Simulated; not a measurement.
## The 1x1 (0001) surface of TiB2 (cut with top plane Ti)

The numbers are results of PBE (plane waves to 420 eV, PAW), not measurements.

Slab: 10 atoms, 9.6 Å thick at the start (thin: gaps and levels are the slab's own); k 10x10x1, smearing 0.1 eV, dipole-corrected; 4 atoms held, the rest free to move, from a start that was already relaxed; symmetry of the start imposed; no spin, no spin-orbit, no U.

| Quantity | Value |
|---|---|
| work function of the top face | 4.66 eV |
| cost | roughly 14 core-seconds |
